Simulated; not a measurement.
We consider MgCO3 (R-3c, No. 167), described by r²SCAN-D4 (plane waves, PAW).

Input file:

Input:
```yaml
crystal:
  lattice:
    - [5.2047389391, -2.3447289186, -0.0095790385]
    - [5.2047389391, 2.3447289186, -0.0095790385]
    - [4.1556619697, 0.0, 3.9137739431]
  atoms:
    - { symbol: Mg, position: [0.0, 0.0, 0.0] }
    - { symbol: Mg, position: [0.5, 0.5, 0.5] }
    - { symbol: C, position: [0.25, 0.25, 0.25] }
    - { symbol: C, position: [0.75, 0.75, 0.75] }
    - { symbol: O, position: [0.5273656272, 0.9726343728, 0.25] }
    - { symbol: O, position: [0.0273656272, 0.75, 0.4726343728] }
    - { symbol: O, position: [0.25, 0.5273656272, 0.9726343728] }
    - { symbol: O, position: [0.4726343728, 0.0273656272, 0.75] }
    - { symbol: O, position: [0.9726343728, 0.25, 0.5273656272] }
    - { symbol: O, position: [0.75, 0.4726343728, 0.0273656272] }
basis:
  ecutwfc: 560
  ecutrho_ratio: 4
  xc_grid: 3
kpoints:
  mp_grid: { grid: [10, 10, 10] }
hamiltonian:
  xc: r2scan
  dispersion: d4
  pseudopotentials: { kind: paw }
scf:
  occupations: { method: fermi_dirac, width: 0.01 }
output:
  forces: true
  stress: true
  eigenvalues: true
relax:
  f_tol: 0.004
  escape_saddle: false
  max_steps: 80
  cell: { stress_tol: 0.02, fix: [volume] }
```

Output (set-up and result lines):

```
Relaxation: its limit of steps is 80 (relax.max_steps)
Crystal: 10 atoms, lattice volume = 95.712 Å³
Basis set: ecut = 560 eV, 2845 PW (Γ), exchange–correlation on 135×135×135 points (27 copies of the dense FFT grid, shifted against one another)
Bands: 42, of which v1, the nominal top of the filled ones, is band 32 counted from 1 (31 counted from 0)
Symmetry: 12 space group operations
Space group: R-3c (ITA 167), of the structure as read, at distance tolerance 4.6e-5 Å
k-points: 116 of 1000
Functional: x = r2scan, c = r2scan; τ floored in thin density (d = 2e-4 eV/Å³)
SCF iter   1: F=—  HF=-7774.558215 eV  |F-HF|=—  |Δ(HF+E_count)|=         —  Δρ=1.17e-2  dr2=9.71e-2  dr2_τ=9.37e-1
SCF iter   2: F=—  HF=-7774.729965 eV  |F-HF|=—  |Δ(HF+E_count)|=   1.72e-1  Δρ=5.30e-3  dr2=9.70e-3  dr2_τ=3.21e-3
  ...
SCF 1 converged in 7 iterations: F = -7774.728283 eV  dr2 = 8.55e-9
Crystal: 10 atoms, lattice volume = 95.712 Å³
Basis set: ecut = 560 eV, 2833 PW (Γ), exchange–correlation on 135×135×135 points (27 copies of the dense FFT grid, shifted against one another)
Initial density: handed on by an earlier stage of this run
  ...
SCF 3 converged in 4 iterations: F = -7774.768171 eV  dr2 = 7.76e-7
Crystal: 10 atoms, lattice volume = 95.712 Å³
SCF 4 converged in 4 iterations: F = -7774.768176 eV  dr2 = 3.32e-9
Crystal: 10 atoms, lattice volume = 95.712 Å³
SCF iter   4: F=—  HF=-7774.768109 eV  |F-HF|=—  |Δ(HF+E_count)|=  2.34e-10  Δρ=5.11e-7  dr2=9.26e-11  dr2_τ=2.59e-11
SCF iter   5: F=-7774.768109 eV  HF=-7774.768109 eV  |F-HF|=3.64e-12  |Δ(HF+E_count)|=  1.10e-10  Δρ=1.11e-7  dr2=6.99e-12  dr2_τ=1.53e-12
SCF 5 converged in 5 iterations: F = -7774.768109 eV  dr2 = 6.99e-12
SCF converged after 5 iterations
Free energy (F): -7774.768109 eV
Internal energy: -7774.768109 eV  (E = F + TS)
E sigma→0 (E₀):  -7774.768109 eV
Fermi energy:    7.632329 eV
--- Forces (eV/Å), atoms counted from 1 ---
  atom   1  Mg     0.00000000    -0.00000000    -0.00000000
  atom   2  Mg    -0.00000000    -0.00000000     0.00000000
  atom   3  C      0.00000000     0.00000000    -0.00000000
  atom   4  C      0.00000000    -0.00000000     0.00000000
  atom   5  O      0.00000000     0.00067870     0.00000000
  atom   6  O     -0.00015183     0.00033935     0.00056782
  atom   7  O     -0.00015183    -0.00033935     0.00056782
  atom   8  O      0.00000000    -0.00067870    -0.00000000
  atom   9  O      0.00015183    -0.00033935    -0.00056782
  atom  10  O      0.00015183     0.00033935    -0.00056782
--- Stress (GPa, compression-positive) ---
       -4.277647       0.000000      -0.002627
        0.000000      -4.267822      -0.000000
       -0.002627      -0.000000      -4.268524
  P = ⅓ Tr σ = -4.2713 GPa (-42.713 kbar)
```

The cell is one volume of an energy–volume scan, off the minimum.

The PAW data were made under PBE.
